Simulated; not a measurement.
Response to strain in BeS

Consider BeS in the zinc blende structure (space group F-43m, No. 216; a = 4.838 Å).

Strains are applied to the cell and any free atomic positions relax.

Calculations: PBEsol, no spin-orbit coupling.

| isotropic strain (%) | band gap (eV) |
|---|---|
| -3 | 2.68 |
| -2 | 2.76 |
| -1 | 2.84 |
| -0.5 | 2.87 |
| 0 | 2.91 |
| 1.5 | 3.01 |
| 2 | ? |
| 2.5 | 3.06 |
| 3 | 3.09 |

Task: Fit E_g = E₀ + Dε (ε in %) to the rows shown and predict the withheld row.

Result: Least squares on the printed values gives E₀ = 2.90 eV, D = 67.7 meV per % of strain (largest residual 0.02 eV); this predicts 3.03 eV, and the run gives 3.04 eV, in agreement.

No phonon test of stability was made.
